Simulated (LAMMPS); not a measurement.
Chemical order in Ni (fcc) with 25 % of Ni sites Pt, bulk, by atom swaps with MD.

Computed with classical MD, pair style eam, the elements' _u3.eam files (universal-3 set of Foiles, Baskes and Daw), run in LAMMPS.

```tsv
T (K)	Warren-Cowley parameter Ni-Pt, first shell (negative: neighbours more often than at random; error set to 0.002 at least)	energy change
360	-0.167 ± 0.002	-24 meV/atom
900	-0.145 ± 0.002	-19 meV/atom
1260	-0.113 ± 0.003	-14 meV/atom
```

Errors shown are sampling errors alone. Each run started from a random arrangement and made about 17 swap attempts per atom; the energy change is against that random start. At 360 K the order was still growing at the end, so that row understates the equilibrium order.
